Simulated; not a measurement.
The reference is InP in the zinc blende structure (space group F-43m, No. 216; a = 5.878 Å). Axes: x, y, z lie along the cube axes.

Structures relaxed with DFT with PBEsol, PAW potentials and a 420 eV plane-wave cutoff, no SOC.

Base:

Simulated powder pattern, Cu Kα1, λ = 1.54056 Å (kinematic, ideal powder, no thermal factors, no anomalous dispersion; the 14 strongest lines at most, above 2 %, up to 2θ = 90°):

```csv
2θ (°),I/Imax (%),hkl
26.24,100,(111)
30.39,26,(200)
43.51,56,(220)
51.52,45,(311)
53.99,6.8,(222)
63.22,8.8,(400)
69.66,18,(331)
71.75,8.4,(420)
79.87,18,(422)
85.82,14,(333)
```

Perturbation: biaxial strain +0.83 %, plane normal [111], relaxed out of plane (Cartesian); in-plane vectors clamped, the third vector and the atoms free.

Predict the new powder pattern.


Simulated powder pattern, Cu Kα1, λ = 1.54056 Å (kinematic, ideal powder, no thermal factors, no anomalous dispersion; the 14 strongest lines at most, above 2 %, up to 2θ = 90°):

```
2θ (°)  d (Å)  I/Imax (%)       hkl
------  -----  ----------  --------
26.06   3.417         100  (1 -1 1)
26.37   3.377          33     (111)
30.27   2.950          34     (200)
43.13   2.096          38  (2 -2 0)
43.54   2.077          37     (202)
51.09   1.786          15  (1 -3 1)
51.26   1.781          31  (3 -1 1)
51.62   1.769          14     (311)
53.60   1.708         6.9  (2 -2 2)
62.95   1.475          12     (400)
69.03   1.359          12  (3 -3 1)
79.37   1.206          12  (4 -2 2)
85.11   1.139         6.9  (3 -3 3)
85.39   1.136         6.6  (5 -1 1)
```

The indices refer to the base's conventional cell; one index is shown for lines that coincide. The space group is now R3m (No. 160).

Whether these cells are dynamically stable was not tested.
